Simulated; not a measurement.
# wurtzite AlN: the defect H interstitial

Calculation: PBE, PAW (plane waves to 420 eV). Cell: 96 sites, 3×2×2; final energies on a 2×2×2 shifted mesh. Site at the start: void with 3N nearest. Energies of charged states are corrected for periodic images (point charge plus alignment at distant sites). Dielectric constants: PBE linear response of the host. Host gap at this level: 4.03 eV. These values are not converged in cell size to better than tenths of an eV. The semilocal functional narrows the gap, so deep levels can fall outside it. Spin–orbit coupling is left out. Each state is the lowest found from its start.

Formation energies E_f are given with the Fermi level at the valence-band maximum. Chemical conditions: Al-rich (Δμ(H) = -0.003 eV, bounded by AlH3 (R-3c); only phases computed here count, gases as isolated molecules at 0 K); N-rich (Δμ(H) = -0.34 eV, bounded by NH3 molecule; only phases computed here count, gases as isolated molecules at 0 K). Reference phases: H: H2 molecule in a box.

The name describes the start; the neighbours show where the added atom ended.

| charge | moment (μB) | largest move off a lattice site (Å) | neighbours of the added atom at the end (Å) | image correction with alignment (eV) | E_f, Al-rich (eV) | E_f, N-rich (eV) |
|---|---|---|---|---|---|---|
| +1 | not spin-polarised | 0.17 | N 1.05, Al 1.99, Al 1.99, Al 2.07, N 2.25, N 2.25 | 0.25 | -0.09 | 0.25 |
| 0 | 1.0 | 0.04 | Al 1.96, Al 1.96, Al 1.96, N 2.15, N 2.15, N 2.15 | 0.00 | 2.84 | 3.17 |
| −1 | not spin-polarised | 0.15 | Al 1.77, Al 1.77, Al 1.77 | 0.20 | 4.48 | 4.82 |

Not the lowest form: the same atoms on another site or from another start ended lower, by 0.17 eV at charge +1. The levels below are those of this configuration alone.

Transition levels above the valence-band maximum: ε(+1/0) = 2.93 eV; ε(0/−1) = 1.64 eV.

Flagged in the runs: a host whose relaxation on this sampling wasn't shown to rest.
